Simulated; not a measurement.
Base system: PbTiO3 (space group P4mm, No. 99).

```
CELL_PARAMETERS angstrom
      3.84192     0.00000     0.00000
      0.00000     3.84192     0.00000
      0.00000     0.00000     4.48707
ATOMIC_POSITIONS crystal
  Ti 0.50000 0.50000 0.47506
  Pb 0.00000 0.00000 0.02361
  O  0.50000 0.50000 0.86311
  O  0.50000 0.00000 0.37211
  O  0.00000 0.50000 0.37211
```

Computed with DFT with r2SCAN, PAW potentials and a 500 eV plane-wave cutoff, no spin-orbit coupling.

Base values:

```
Property                       Result
----------------------------  -------
Gap between the host's bands  2.15 eV
```

Modification: electron doping at 7.0×10^21 cm⁻³ (0.464 per cell), with a uniform compensating background at fixed cell and a 300 K Fermi–Dirac width.

**Question.** Estimate the effect on the Fermi level from band edge and gap between the host's bands.

**Answer.** The Fermi level relative to the doped band's edge (positive inside the band; to 0.05 eV) comes out as +0.60 eV; the gap between the host's bands rises by 0.53 eV, from 2.15 eV to 2.68 eV.

Carriers are added with a uniform compensating background; total energy and stress of such cells depend on the potential's zero and are not compared; many-body gap narrowing is missing at this level. Spin-orbit coupling, missing from the scalar runs, can matter with Pb. Stability against distortions was not tested. All final runs are without spin polarisation.
